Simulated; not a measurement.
Consider YbSi2 in the fluorite structure (space group Fm-3m, No. 225; a = 6.457 Å; a hypothetical phase, not in the database extracts checked). Axes: x, y, z lie along the cube axes.

Calculations: Kohn–Sham DFT with the PBE functional, run with PAW and 420 eV plane waves, no spin-orbit coupling, earlier PAW set.

Free-standing slabs (3 atom(s) a layer) normal to [111] with 15 Å of vacuum; in-plane cell held at bulk. The slabs were cut with Si on both faces and their atoms relaxed, keeping P-3m1 symmetry. All of them reconstruct strongly and lose the fluorite stacking: Yb ends up outside the surface Si.

One change was made to it. Results:

The shortest interatomic distance falls by 0.098 Å (2.796 Å → 2.698 Å); the band gap is still zero.

**Question.** Which change produced these results?
A) 5 layers
B) 6 layers
C) 4 layers
D) 2 layers

**Answer.** A, 5 layers. For comparison, the shortest interatomic distance in the other runs: 6 layers gives 2.402 Å; 4 layers gives 2.413 Å; 2 layers gives 2.375 Å. These distances belong to the reconstructed structure each relaxation reached, which need not be the lowest one, and are not a smooth trend with thickness: the 5-layer slab ends higher in energy per atom than both the 4- and 6-layer slabs. All four slabs lie lower in energy per atom than the bulk fluorite cell, so fluorite is not the stable form of YbSi2 at this level.

The state of the 4f shell was not checked for lower solutions. Whether these cells are dynamically stable was not tested. Starting moments died away, wholly or in part, for the base; another magnetic solution may exist. The final runs are not spin-polarised.
